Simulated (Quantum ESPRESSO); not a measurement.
## Sensitivity of a calculation on DyIn (P1, 2 atoms in the cell) to its settings

```
CELL_PARAMETERS angstrom
      3.78660     0.00000     0.00000
      0.00000     3.78660     0.00000
      0.00000     0.00000     3.78660
ATOMIC_POSITIONS crystal
  In 0.49293 0.50091 0.50524
  Dy 0.00707 0.99910 0.99476
```
Moments meant for the start (each program seeds them in its own way; μB, in the order of the atoms In Dy): 0.0 5.0.

Base run A: PBEsol, SSSP 1.1.2 efficiency (PBE) pseudopotentials (Quantum ESPRESSO), self-consistent single point.

Its settings: ecutwfc = 55 Ry; ecutrho = 440 Ry; occupations = smearing; smearing = methfessel-paxton; degauss = 0.0147 Ry; nspin = 2; input_dft = pbesol; potentials = {In: In.pbe-dn-rrkjus_psl.0.2.2.UPF, Dy: Dy.GGA-PBE-paw-v1.0.UPF}; K_POINTS = automatic 5 5 5 0 0 0; conv_thr = 1e-09 Ry; mixing_beta = 0.3.

The starting cell comes from a database of published, mostly measured structures (it also holds non-ambient and calculated ones), without a prior relaxation at this level. Its atoms were displaced at random from the sites of space group no. 221. With one magnetic atom in the cell only a parallel order is possible. With U or open f shells several self-consistent states can exist. The f electrons are in the valence without U or exact exchange, which can misplace them near the Fermi level. Spin-orbit terms, which matter for f shells, are left out. Without a gap this mesh is coarse (it stands for a supercell whose shortest vector is 19 Å).

ΔF is the free energy per atom less that of run A. 

Run A gave: pressure (GPa) -2.07; largest force (eV/Å) 0.192; size of the net moment (μB/atom) 2.33; k-points 63.

Runs:
- B: K_POINTS: automatic 5 5 5 0 0 0 → automatic 3 3 3 1 1 1
- C: conv_thr: 1e-09 Ry → 7.3e-10 Ry
- D: smearing: methfessel-paxton → fermi-dirac
- E: lattice scaled by 1.03; ecutwfc: 55 Ry → 33 Ry; ecutrho: 440 Ry → 264 Ry

Question: What does run D change against A?

Answer: The free energy falls by 209 meV/atom, the pressure stays at -2.07 GPa, the largest force stays at 0.192 eV/Å and the size of the net moment goes from 2.33 to 2.37 μB/atom.

```json
[
 {"run": "A", "ΔF (meV/atom)": "0.00", "pressure (GPa)": "-2.07", "largest force (eV/Å)": "0.192", "size of the net moment (μB/atom)": "2.33", "k-points": "63"},
 {"run": "B", "ΔF (meV/atom)": "180.9", "pressure (GPa)": "-3.25", "largest force (eV/Å)": "0.124", "size of the net moment (μB/atom)": "2.54", "k-points": "14"},
 {"run": "C", "ΔF (meV/atom)": "0.00", "pressure (GPa)": "-2.12", "largest force (eV/Å)": "0.192", "size of the net moment (μB/atom)": "2.33", "k-points": "63"},
 {"run": "D", "ΔF (meV/atom)": "-209.3", "pressure (GPa)": "-2.07", "largest force (eV/Å)": "0.192", "size of the net moment (μB/atom)": "2.37", "k-points": "63"},
 {"run": "E", "ΔF (meV/atom)": "116.9", "pressure (GPa)": "-5.83", "largest force (eV/Å)": "0.143", "size of the net moment (μB/atom)": "2.33", "k-points": "63"}
]
```
